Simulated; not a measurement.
# 4 layers of TaSe2, started at parallel, no shift (TaSe2 trigonal-prismatic (1H); facing Se atop Se, which symmetry holds and which is mostly a maximum against sliding)

Level of theory: PBE+D3(BJ) (plane waves to 420 eV, PAW). Scalar-relativistic, without spin–orbit coupling; the runs are not spin-polarised. Its k-point mesh 15×15×1, Fermi–Dirac width 0.05 eV. A dipole correction is on.

```
Item                                                                     Result
-----------------------------------------------------------  ------------------
gap between facing atomic planes                             3.47, 3.47, 3.47 Å
step of the vacuum level across the stack (top less bottom)             0.00 eV
work functions of the lower and upper faces                    5.41 and 5.41 eV
```

```
CELL_PARAMETERS angstrom
      3.43743     0.00000     0.00000
     -1.71871     2.97690     0.00000
      0.00000     0.00000    40.74000
ATOMIC_POSITIONS crystal
  Se 0.66667 0.33333 0.20760
  Ta 0.33333 0.66667 0.24903
  Se 0.66667 0.33333 0.29004
  Se 0.66667 0.33333 0.37513
  Ta 0.33333 0.66667 0.41630
  Se 0.66667 0.33333 0.45745
  Se 0.66667 0.33333 0.54255
  Ta 0.33333 0.66667 0.58370
  Se 0.66667 0.33333 0.62487
  Se 0.66667 0.33333 0.70996
  Ta 0.33333 0.66667 0.75097
  Se 0.66667 0.33333 0.79240
```
